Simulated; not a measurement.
Take MgSe in the rock salt structure (space group Fm-3m, No. 225; a = 5.5083 Å) as the base. Axes: x, y, z lie along the cube axes.

Level of theory: PBE (PAW, scalar-relativistic without spin-orbit coupling), earlier PAW set.

For the base:

Band gap: 1.77 eV
Smallest direct gap: 2.40 eV

Perturbation: tensile biaxial strain of 1.48 % in the plane normal to [001], as in epitaxy on a mismatched substrate; the out-of-plane cell vector and the atoms relax.

Problem. What happens to the energy relative to the base, in-plane stress, band gap, smallest direct gap and ratio −ε⊥/ε∥?

Solution. The energy rises by 3.4 meV/atom; the mean in-plane stress (compression positive) is -1.7 GPa; the band gap falls by 0.13 eV (1.77 eV → 1.64 eV); the smallest direct gap decreases by 0.17 eV to 2.23 eV; the ratio −ε⊥/ε∥ amounts to 0.58.

Whether these cells are dynamically stable was not tested.
